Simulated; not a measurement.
## Response to strain in SnO

The parent structure is SnO in the litharge type structure (space group P4/nmm, No. 129; a = 3.837 Å, c = 4.759 Å; layered, stacked along the Cartesian z axis). Axes: x, y, z lie along a, b, c of the conventional cell.

Strains are applied to the cell and any free atomic positions relax; under biaxial strain the out-of-plane vector relaxes too.

Computed with PBE-D3(BJ), spin-orbit coupling left out.

Base values:

```
Property  Value
--------  -----
Band gap   zero
```

Q: The aim is a band gap between 0.16 eV and 0.20 eV. Which of these changes reaches it?
(A) biaxial strain +1.21 %, plane normal [001]
(B) biaxial strain +1.80 %, plane normal [001]
(C) uniaxial strain ε_yy = +4.26 %

A: A, biaxial strain +1.21 %, plane normal [001]. It gives 0.18 eV; biaxial strain +1.80 %, plane normal [001] gives 0.27 eV; uniaxial strain ε_yy = +4.26 % gives 0.36 eV. Changes not listed may reach it too

Stability against distortions was not tested. All final runs are without spin polarisation. A zero or small gap of SnO can be the functional's error rather than a property of the material.
